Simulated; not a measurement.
The parent structure is ZrSe2 in the CdI2 type structure (space group P-3m1, No. 164; a = 3.7351 Å, c = 6.0315 Å; layered, stacked along the Cartesian z axis). Axes: x lies along a and z along c of the hexagonal cell.

The values are results of an electronic-structure code, PBE-D3(BJ), PAW, cutoff 420 eV, spin-orbit coupling left out, not measurements.

Strains are applied to the cell and any free atomic positions relax.

One change was made to it. Results:

| quantity | base | after |
|---|---|---|
| largest internal atomic displacement | – | 0.026 Å |
| shortest interatomic distance | 2.684 Å | 2.683 Å |
| energy relative to the base (free energy F) | 0 meV/atom | +0.3 meV/atom |

**Question.** Name the change that was made.
A. tensor shear ε_xz = +0.86 %
B. tensor shear ε_xz = +2.00 %
C. tensor shear ε_xz = +1.71 %

**Answer.** A, tensor shear ε_xz = +0.86 %. For comparison, the largest internal atomic displacement in the other runs: tensor shear ε_xz = +2.00 % gives 0.059 Å; tensor shear ε_xz = +1.71 % gives 0.051 Å.

Stability against distortions was not tested. All final runs are without spin polarisation.
